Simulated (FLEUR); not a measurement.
A self-consistent single point of a (001) slab of Sc (cut from a parent of space group no. 194; 2 atoms in the cell) with FLEUR.

Level of theory: PBE, all-electron FLAPW (FLEUR, film geometry), scalar-relativistic valence run with FLEUR.

```
Sc
1.0
    3.31993     0.00000     0.00000
   -1.65996     2.87514     0.00000
    0.00000     0.00000    16.64289
Sc
2
Direct
  0.66667   0.33333   0.57940
  0.33333   0.66667   0.42060
```

Reference input (self-consistent single point, DFT, PBE, all-electron FLAPW (FLEUR, film geometry), scalar-relativistic valence): Kmax = 3.8 1/bohr; GmaxXC = 15.2 1/bohr; xcFunctional = pbe; jspins = 1; l_soc = F; mode = hist; fermiSmearingEnergy = 0.00367493 Htr; mesh (inpgen div1-3) = 5 5 1; inpgen gamma flag = false; Gmax = 15.2 1/bohr; numbands = 0; maxIterBroyd = 25. This run's input differs from it in these lines:

```diff
@@ -14,3 +14,3 @@
 &comp jspins=1 /
-&kpt div1=5 div2=5 div3=1 /
+&kpt div1=4 div2=4 div3=1 gamma=t /
 &end /
```

The program printed (abridged):

```
 Iteration:     1   Distance:       6.44635373 me/bohr^3
 Iteration:     2   Distance:       6.10921504 me/bohr^3
 Iteration:     3   Distance:       2.00784917 me/bohr^3
 Iteration:     4   Distance:       1.91590443 me/bohr^3
 Iteration:     5   Distance:       0.73998553 me/bohr^3
   [... 71 lines left out ...]
 Iteration:    77   Distance:       0.00004249 me/bohr^3
 Iteration:    78   Distance:       0.00006156 me/bohr^3
 Iteration:    79   Distance:       0.00005458 me/bohr^3
 Iteration:    80   Distance:       0.00004846 me/bohr^3
 Run finished successfully
 Stop message:
   all done

[file out, last iteration]
             iter=     80
[...]
          vacuum :                            -0.0037849768
 9990nmzxy=  100
 9992nmzdiff=  153
          vacuum :                            -0.0337084058
          total density-effective poten   -2.4505381140E+03
          vacuum :                            -0.0248780883
   [... lines left out ...]
          first approx. to ef    (T=0)  :  -0.133032 htr   (energy of the highest occ. eigenvalue)
FERHIS:  Fermi-Energy by histogram:
          bandgap                     :   0.005381 htr
          charge neutrality (T=0)     :   0.625000    (zero if the highest occ. eigenvalue is "entirely" occupied)
     EF_NEWTON:  Adjust Fermi-Energy by Newton-Method.
 Direct bandgap for spin            1 :    1.0834900904221165E-002  Htr
   [... lines left out ...]
          zc=    42.000000     qfix=    1.000000
     t o t a l  e n e r g y
          sum of eigenvalues =              -908.9599962444
          density-effective potential i    -2450.5381139938
          charge density-ex.-corr.energ      -78.0779438932
 ---->    total energy=                    -1528.3954802781 htr
 ---->    (input%tkb*entropy) TS=              0.0085453019 htr
 ---->    free energy=                     -1528.4040255800 htr
      extrapolation for T->0
 ---->    total electron energy=           -1528.3997529290 htr
 ***** TOTAL FORCES ON ATOMS *****
 TOTAL FORCE FOR ATOM TYPE=  1  X= -3.137   Y=  1.811   Z=  2.497
                       FX_TOT= 0.000000 FY_TOT= 0.000000 FZ_TOT=-0.010786
No new postions, force convergence required= 0.00001; max force distance= 0.00000
---->    distance of charge densities for spin  1                 it=   80:     0.000048 me/bohr**3
[...]
```

The run ended unconverged after 80 iterations. The printed band gaps are only spacings between levels on the coarse 4 × 4 × 1 mesh: the highest occupied level is partly filled, and the slab is a metal.

The starting cell has typed, rounded lattice constants, without a prior relaxation at this level. The slab is cut from that crystal, and its faces are unrelaxed. Its lattice was rescaled by up to half a per cent. Values depend on the k-mesh and on the basis (sphere radii, cutoffs, local orbitals), which need not be converged.

Cost on one core of a shared machine: roughly 3 min.
